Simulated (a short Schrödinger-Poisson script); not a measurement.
## Symmetric double-gate stack, ZrO2 on p-type Si(110)

System: symmetric double-gate stack, ZrO2 on p-type Si(110), at 400 K.

| layer | material | thickness (nm) | Na (cm⁻³) |
|---|---|---|---|
| 1 | ZrO2 | 14.5 | - |
| 2 | Si | 10 | 1e17 |
| 3 | ZrO2 | 14.5 | - |

The device is made up for the run: typed textbook-type constants, with dimensions and the other settings drawn at random. ZrO2: permittivity 25, conduction-band edge (eV) 1.45, gap (eV) 5.7, electron mass (mₑ) 0.3. Si: permittivity 11.7, conduction-band edge (eV) 0, gap (eV) 1.124, Nv at 300 K (cm⁻³) 3.1e19.

Channel valleys (confinement mass, in-plane density-of-states mass, number): Δ4 0.315, 0.324, 4; Δ2 0.19, 0.417, 2. At the gates, both at one voltage, the conduction-band edge of layer 1 lies 1.66 eV − eVg above the Fermi level of the channel. Gaps are held at their typed values at every temperature. Mesh 0.03 nm at interfaces.

Solved with a short Schrödinger-Poisson script written for these runs: 1D Poisson equation in equilibrium, electrons quantum, Hartree (BenDaniel-Duke, 12 states a valley, the channel's in-plane mass for all, wave functions ending at the dielectric), parabolic valleys, classical holes, full ionisation, no traps, pinning or gate leakage.

```
Vg (V)  electrons (cm⁻²)  C (μF/cm²)  Δ4 E0 (meV)  Δ4 E1 (meV)  Δ2 E0 (meV)  Δ2 E1 (meV)
------  ----------------  ----------  -----------  -----------  -----------  -----------
-0.3              8.25e6     < 0.003        528.9        564.4        536.7        595.8
-0.2              1.50e8     < 0.003        428.9        464.4        436.7        495.8
-0.1              2.71e9      0.0127        329.1        364.6        336.9        396.0
0                4.51e10       0.194        232.2        267.5        240.1        298.9
0.1              3.94e11        1.00        157.8        191.7        165.7        223.1
0.2              1.23e12        1.61        119.0        149.6        127.0        181.1
0.3              2.34e12        1.88         97.8        124.6        106.0        156.4
0.4              3.56e12        2.03         83.9        107.1         92.7        139.2
0.5              4.86e12        2.13         73.6         93.7         83.2        126.3
0.6              6.22e12        2.20         65.5         82.8         76.0        116.0
0.7              7.61e12        2.26         58.8         73.6         70.3        107.6
0.8              9.03e12        2.31         52.9         65.7         65.6        100.4
0.9              1.05e13        2.34         47.7         58.8         61.7         94.3
1                1.20e13        2.38         43.0         52.6         58.4         89.0
1.1              1.34e13        2.40         38.6         47.0         55.5         84.3
1.2              1.50e13        2.43         34.6         41.9         52.9         80.1
1.3              1.65e13        2.45         30.7         37.2         50.6         76.4
1.4              1.80e13        2.47         27.2         32.9         48.5         73.0
1.5              1.96e13        2.48         23.7         28.8         46.6         69.9
1.6              2.11e13        2.50         20.5         25.0         44.8            -
```

Gate voltages with under 1e6 electrons/cm² are left out.

Subbands count from the Fermi level; a dash marks a level above the dielectric's band edge. The capacitance is that of both gates.
